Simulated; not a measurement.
Ag, response to strain

Consider Ag in the fcc (Cu type) structure (space group Fm-3m, No. 225; a = 4.104 Å; relaxed with 0.1 eV smearing). Axes: x, y, z lie along the cube axes.

Strains are applied to the cell and any free atomic positions relax.

The values are results of an electronic-structure code, r2SCAN, PAW, cutoff 500 eV, scalar-relativistic without spin-orbit coupling, not measurements.

Candidates:
(a) tensor shear ε_xy = +2.00 %
(b) tensor shear ε_xy = +1.71 %
(c) tensor shear ε_xy = +0.57 %
(d) tensor shear ε_xy = +1.43 %

Notes on the quantities. energy relative to the base: free energy F.

### Question
Order them by energy relative to the base, lowest first.

### Answer
(c) tensor shear ε_xy = +0.57 % (+0.3 meV/atom), (d) tensor shear ε_xy = +1.43 % (+2.0 meV/atom), (b) tensor shear ε_xy = +1.71 % (+2.9 meV/atom), (a) tensor shear ε_xy = +2.00 % (+4.0 meV/atom)

No phonon test of stability was made.
